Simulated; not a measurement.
## 6H silicon carbide: the defect Si interstitial started as a split pair with Si

Calculation: PBE, PAW (plane waves to 420 eV). The supercell holds 144 host sites (3×2×1 repeats of a cell of 24 atoms), with a 2×2×1 shifted k-point sampling for the final energies. Site at the start: split with Si(k). Energies of charged states are corrected for periodic images (point charge plus alignment at distant sites). Dielectric constants: PBE linear response of the host. Host gap at this level: 2.01 eV. A cell of this size leaves errors of a few tenths of an eV. PBE underestimates the host's gap, which shifts levels and can delocalise carriers. Spin–orbit coupling is left out. Each state is the lowest found from its start.

Formation energies E_f are given with the Fermi level at the valence-band maximum. Chemical conditions: C-rich (Δμ(Si) = -0.41 eV; only phases computed here count, gases as isolated molecules at 0 K); Si-rich (Δμ(Si) = 0.00 eV; only phases computed here count, gases as isolated molecules at 0 K). Reference phases: Si: silicon.

The name describes the start; the neighbours show where the atoms ended.

Charges with a result: +2, +1, 0, −1. Others weren't obtained, and one of them could lie lower, also by skipping a charge.

```csv
charge,moment (μB),largest move off a lattice site (Å),neighbours of the last Si atom of the defect at the end (Å),image correction with alignment (eV),"E_f, C-rich (eV)","E_f, Si-rich (eV)",above the lowest spin state (eV)
+2,2.0,0.26,"C 1.77, C 1.96, C 1.97, Si 2.16, Si 2.31, Si 2.44, Si 2.46",0.83,7.72,7.31,0.00
+2,not spin-polarised,0.27,"C 1.77, C 1.94, C 1.94, Si 2.13, Si 2.32, Si 2.46, Si 2.46",0.83,7.85,7.45,0.14
+1,1.0,0.29,"C 1.77, C 1.96, C 1.98, Si 2.14, Si 2.33, Si 2.47, Si 2.48",0.28,8.36,7.96,0.00
0,not spin-polarised,0.28,"C 1.79, C 2.00, C 2.01, Si 2.13, Si 2.30, Si 2.40, Si 2.40",0.00,9.40,8.99,0.00
−1*,fractional,0.28,"C 1.79, C 2.00, C 2.02, Si 2.12, Si 2.30, Si 2.40, Si 2.40",–,–,–,0.00
```

* At this level the carrier isn't localised at the defect: at charge −1 electrons occupy the conduction band. Such a state is shallow or no state of the defect, and this cell gives it no level.

Not the lowest form: the same atoms on another site or from another start ended lower, by 1.86 eV at charge +2; by 0.37 eV at charge +1; by 0.30 eV at charge 0. The levels below are those of this configuration alone.

Transition levels above the valence-band maximum: ε(+2/+1) = 0.65 eV; ε(+1/0) = 1.03 eV.

Flagged in the runs: a doubtful potential alignment, a host whose relaxation on this sampling wasn't shown to rest.
